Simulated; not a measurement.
(MgO)4/(ZnO)14 wurtzite (0001) superlattice on GaN (MgO held in this type, which need not be the stable form)

A (0001) superlattice of 4 layers of MgO and 14 of ZnO (both in the wurtzite type), in-plane lattice that of GaN; the cell holds Mg4O18Zn14 (MgO held in this type, which need not be the stable form). Offsets are the edge of ZnO less that of MgO.

Values marked by level come from PBE (plane waves to 420 eV, PAW); HSE06 (plane waves to 420 eV, PAW). Geometries and values that name no level are of the first. Scalar-relativistic, without spin–orbit coupling; PBE gaps are too small against experiment. Its k-point mesh 9×9×1, Fermi–Dirac width 0.01 eV. HSE06 ran on meshes of its own (9×9×4); its edges and gaps are taken over the mesh and over extra points off it, mostly where PBE has its edges.

- period = 48.24 Å
- in-plane lattice vector = 3.218 Å
- strain of bulk ZnO held on this lattice, in plane and along the normal = -1.87 %, then +1.69 %
- PBE gap of the superlattice over the mesh and listed points off it = 0.71 eV
- slope of the mean potential energy in MgO = +4.5 MV/cm × e
- slope of the mean potential energy in ZnO = -1.1 MV/cm × e
- valence offset, ZnO less MgO (PBE) = +1.29 eV
- valence offset, ZnO less MgO (HSE06 edges on the PBE line-up) = +1.27 eV
- conduction offset, ZnO less MgO (HSE06 edges on the PBE line-up) = -1.70 eV
- alignment (HSE06 edges on the PBE line-up) = type I (straddling)

```
CELL_PARAMETERS angstrom
      3.21814     0.00000     0.00000
     -1.60907     2.78699     0.00000
      0.00000     0.00000    48.24426
ATOMIC_POSITIONS crystal
  Mg 0.33333 0.66667 0.99817
  O  0.33333 0.66667 0.03936
  Mg 0.66667 0.33333 0.05309
  O  0.66667 0.33333 0.09424
  Mg 0.33333 0.66667 0.10797
  O  0.33333 0.66667 0.14913
  Mg 0.66667 0.33333 0.16291
  O  0.66667 0.33333 0.20415
  Zn 0.33333 0.66667 0.21887
  O  0.33333 0.66667 0.26021
  Zn 0.66667 0.33333 0.27458
  O  0.66667 0.33333 0.31597
  Zn 0.33333 0.66667 0.33034
  O  0.33333 0.66667 0.37173
  Zn 0.66667 0.33333 0.38611
  O  0.66667 0.33333 0.42750
  Zn 0.33333 0.66667 0.44187
  O  0.33333 0.66667 0.48326
  Zn 0.66667 0.33333 0.49764
  O  0.66667 0.33333 0.53903
  Zn 0.33333 0.66667 0.55340
  O  0.33333 0.66667 0.59479
  Zn 0.66667 0.33333 0.60917
  O  0.66667 0.33333 0.65056
  Zn 0.33333 0.66667 0.66494
  O  0.33333 0.66667 0.70632
  Zn 0.66667 0.33333 0.72070
  O  0.66667 0.33333 0.76209
  Zn 0.33333 0.66667 0.77647
  O  0.33333 0.66667 0.81786
  Zn 0.66667 0.33333 0.83223
  O  0.66667 0.33333 0.87363
  Zn 0.33333 0.66667 0.88799
  O  0.33333 0.66667 0.92938
  Zn 0.66667 0.33333 0.94382
  O  0.66667 0.33333 0.98511
```
